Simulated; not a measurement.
Subject: the energy of the reaction as written. Reaction: 4 cell B + H2 (gas) → cell A. A negative value means that the right-hand side lies lower.

Cell A: a slab of Al (fcc, Fm-3m) cut along (111), 30 atoms, hexagonal cell of 5.71 Å (28.3 Å²), symmetry P-3m1, 15.8 Å thick under 15 Å of vacuum, in-plane vectors held at the crystal's; planes from bottom to top: H | Al4 × 7 | H; added, foreign or displaced atoms, above the top plane and below the bottom plane: two times H bound to 3 Al at 1.93 Å; spin state with PBE: run without spin, k-point mesh 9×9×1.
```
Al14H
1.0
    5.71499     0.00000     0.00000
    2.85750     4.94933     0.00000
    0.00000     0.00000    31.09679
Al H
28 2
Direct
  0.00480   0.00480   0.27503
  0.16667   0.16667   0.35176
  0.83133   0.33434   0.42495
  0.00000   0.00000   0.50000
  0.16667   0.16667   0.57559
  0.83473   0.33264   0.65061
  0.99520   0.99520   0.72497
  0.00480   0.49040   0.27503
  0.16527   0.66736   0.34939
  0.83333   0.83333   0.42441
  0.00000   0.50000   0.50000
  0.16867   0.66566   0.57505
  0.83333   0.83333   0.64824
  0.99520   0.50960   0.72497
  0.49040   0.00480   0.27503
  0.66736   0.16527   0.34939
  0.33434   0.33434   0.42495
  0.50000   0.00000   0.50000
  0.66566   0.16867   0.57505
  0.33264   0.33264   0.65061
  0.50960   0.99520   0.72497
  0.50000   0.50000   0.27509
  0.66736   0.66736   0.34939
  0.33434   0.83133   0.42495
  0.50000   0.50000   0.50000
  0.66566   0.66566   0.57505
  0.33264   0.83473   0.65061
  0.50000   0.50000   0.72491
  0.16667   0.16667   0.75422
  0.83333   0.83333   0.24578
```

Cell B: a slab of Al (fcc, Fm-3m) cut along (111), 7 atoms, hexagonal cell of 2.86 Å (7.1 Å²), symmetry P-3m1, 14.0 Å thick under 16 Å of vacuum, in-plane vectors held at the crystal's; planes from bottom to top: Al × 7; all atoms within 0.5 Å of the crystal's sites, so no reconstruction; spin state with PBE: run without spin, k-point mesh 18×18×1.
```
Al
1.0
    2.85750     0.00000     0.00000
    1.42875     2.47466     0.00000
    0.00000     0.00000    29.99882
Al
7
Direct
  0.00000   0.00000   0.26664
  0.33333   0.33333   0.34499
  0.66667   0.66667   0.42211
  0.00000   0.00000   0.50000
  0.33333   0.33333   0.57789
  0.66667   0.66667   0.65501
  0.00000   0.00000   0.73336
```

Reference: an isolated H2 molecule (singlet) in a box of 11 × 11 × 13 Å.

Computed with an electronic-structure code (plane waves, PAW), the program's default PAW set, cutoff 420 eV, 500 eV for r2SCAN. The structures are at rest with PBE, within the held lattices; other levels are single points on them. Neutral cells; Fermi-Dirac smearing of at most 0.10 eV in the solids, energies taken to zero width. The lattices are those relaxed with PBE, so at other levels the solids can be strained, which adds to the spread. Larger cells are relaxed from a start prepared with the learned potential CHGNet till forces fall under 0.03 eV/Å, which some starts already meet. A dispersion term (D3(BJ), or D4 for r2SCAN) was computed beside these levels and is taken off wherever the name lacks it. Nuclei at rest; no vibrational terms. The structures are the rest points that the relaxations reached, not proven lowest. No correction for cell size. Cell A has symmetry P-3m1 and got no random move, so less symmetric positions, which may lie lower, weren't tried.

Q: Estimate the value that r2SCAN returns for this input.

A: 0.46 eV, for 4 cell B + H2 (gas) → cell A.

Q: List the value at the remaining levels and say how far they part.

A: 
```json
[
 {"Functional": "PBE", "value (eV)": "0.49", "less r2SCAN": "0.03"}
]
```

The levels span only 0.03 eV, too little to tell them apart.

The program is a quantum-chemistry and plane-wave code.
